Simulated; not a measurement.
Faces of alpha tin in 1x1 cells, as slabs relaxed from ideal cuts; for each face the lowest of the symmetric, stoichiometric cuts and spin starts that were computed. The slabs keep the symmetry of their cuts, except (210), which relaxed without symmetry; real faces may buckle, or reconstruct in larger cells. No spin-orbit coupling, no Hubbard U.

Level of theory: PBE (plane waves to 420 eV, PAW).

| face | cell area (Å²) | outermost plane spacing of the ideal cut (Å) | γ unrelaxed (J/m²) | γ relaxed (J/m²) | work function, top face (eV) |
|---|---|---|---|---|---|
| (100) | 22.16 | 1.66 | 0.89 | 0.89 | 4.51 |
| (110) | 31.34 | 2.35 | 0.77 | 0.76 | (withheld) |
| (111) | 19.19 | 0.96 | 0.64 | 0.64 | 4.33 |
| (210) | 49.55 | 0.74 | 0.82 | 0.58 | 4.14 |
| (211) | 54.27 | 1.36 | 0.77 | 0.65 | (withheld) |
| (221) | 66.47 | 0.55 | 0.88 | 0.54 | 4.15 |
| (310) | 70.07 | 1.05 | 0.84 | (withheld) | 4.05 |
| (311) | 36.74 | 1.51 | 0.83 | 0.58 | 4.10 |
| (331) | 48.29 | 0.38 | 0.70 | 0.58 | 4.31 |

What belongs in the gaps?


- (110), work function, top face (eV): 4.35
- (211), work function, top face (eV): 4.34
- (310), γ relaxed (J/m²): 0.55
